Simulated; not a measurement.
A self-consistent single point of LaGe₂Pd₂ (I4mm, 5 atoms in the cell) with the unnamed code.

Method: LDA (PW92), default PAW files made with PBE (plane waves; the unnamed code).

```
La(GePd)2
1.0
   -2.18820     2.18820     5.03688
    2.18820    -2.18820     5.03688
    2.18820     2.18820    -5.03688
La Ge Pd
1 2 2
Direct
  0.00496   0.00496   0.00000
  0.62413   0.62413   0.00000
  0.37587   0.37587   0.00000
  0.25000   0.75000   0.50000
  0.75000   0.25000   0.50000
```

Reference input (self-consistent single point, DFT, LDA (PW92), plane waves, default PAW files made with PBE): basis.ecutwfc = 30.9 Ry; kpoints.mp_grid.grid = 9 9 9; hamiltonian.xc = lda; hamiltonian.pseudopotentials = {kind: paw} (the program's default PAW files); scf.occupations.method = fermi_dirac; scf.occupations.width = 0.0073 Ry. This run's input differs from it in these lines:

Unnamed-code input:
```diff
@@ -16,3 +16,3 @@
   mp_grid:
-    grid: [9, 9, 9]
+    grid: [10, 10, 10]
 hamiltonian:
@@ -23,4 +23,3 @@
   occupations:
-    method: fermi_dirac
-    width: 0.0073 Ry
+    method: tetrahedron
 output:
```

The program printed (abridged):

```
SCF iter   1: F=—  HF=-28201.139637 eV  |F-HF|=—  |Δ(HF+E_count)|=         —  Δρ=7.09e-3  dr2=3.78e-2  ethr=1.77e-3  ⟨swp⟩=6.1  Hψ=16207  notcnv=0
all-band conjugate gradients solve this SCF's bands
preconditioner: auto → Kerker (q_TF=auto, 2.616 Å⁻¹)
SCF iter   2: F=—  HF=-28201.132166 eV  |F-HF|=—  |Δ(HF+E_count)|=   7.47e-3  Δρ=2.85e-3  dr2=6.53e-3  ethr=5.04e-5  ⟨swp⟩=2.3  Hψ=9859  notcnv=0  defer=178
SCF iter   3: F=—  HF=-28201.131177 eV  |F-HF|=—  |Δ(HF+E_count)|=   9.89e-4  Δρ=1.59e-3  dr2=1.96e-3  ethr=8.71e-6  ⟨swp⟩=2.1  Hψ=5806  notcnv=0  defer=178
   [... lines left out ...]
SCF iter   6: F=—  HF=-28201.130574 eV  |F-HF|=—  |Δ(HF+E_count)|=   5.09e-6  Δρ=2.46e-5  dr2=5.22e-7  ethr=8.22e-9  ⟨swp⟩=3.1  Hψ=8843  notcnv=0  defer=178
SCF iter   7: F=-28201.130574 eV  HF=-28201.130574 eV  |F-HF|=2.17e-8  |Δ(HF+E_count)|=   5.12e-7  Δρ=6.28e-6  dr2=4.82e-8  ethr=1.33e-10  ⟨swp⟩=6.5  Hψ=18796  notcnv=0
the band table was not solved further: it holds the bands as the self-consistency loop left them (on a frozen-density pass, as that pass's own solve left …
SCF 1 converged in 7 iterations: F = -28201.130574 eV  dr2 = 4.82e-8
Stability not checked (fill_not_monotonic)
Free energy (F): -28201.130574 eV
Internal energy: -28201.130575 eV  (E = F + TS)
E sigma→0 (E₀):  -28201.130574 eV
Entropy (-TS):   0.000001 eV (0.000 meV/atom)
Fermi energy:    14.409323 eV
--- Forces (eV/Å), atoms counted from 1 ---
  atom   1  La     0.00000000     0.00000000    -0.22446675
  atom   2  Ge     0.00000000     0.00000000     0.25206365
  atom   3  Ge    -0.00000000     0.00000000    -0.17560449
  atom   4  Pd    -0.00000000    -0.00000000     0.07406496
  atom   5  Pd     0.00000000     0.00000000     0.07406496
--- Stress (GPa, compression-positive) ---
       -5.324868       0.000000      -0.000000
        0.000000      -5.324868       0.000000
       -0.000000      -0.000000      -4.817713
  P = ⅓ Tr σ = -5.1558 GPa (-51.558 kbar)
  The stress holds the Pulay correction. Without it, at fixed plane waves, as pw.x and ABINIT print it: P = -5.1815 GPa
```

The run converged in 7 iterations. Against the reference run the free energy rises by 9.2 meV/atom, the pressure moves little (-5.08 to -5.16 GPa) and the largest force goes from 0.293 to 0.252 eV/Å. Nearly all of the rise in free energy comes from the reference run's smearing, which puts its free energy below its zero-width value by half the entropy term, a shift that the tetrahedron method lacks: the energies extrapolated to zero width (E₀) are -28201.132 and -28201.131 eV per cell. In a metal, forces and stress under the tetrahedron method need not agree with its energy, so the changes in force and pressure don't show which run is nearer to convergence; a smearing scheme is preferable for them.

The starting cell comes from a database of computed structures (which also holds hypothetical and non-ambient phases and stackings), without a prior relaxation at this level. Its lattice was rescaled by up to half a per cent. One atom was moved a little off its site on purpose. Spin polarisation is off. With a pressure of about -5 GPa the cell is away from its equilibrium volume at this level. The unnamed code's pressure includes its estimate of the finite-basis (Pulay) stress.
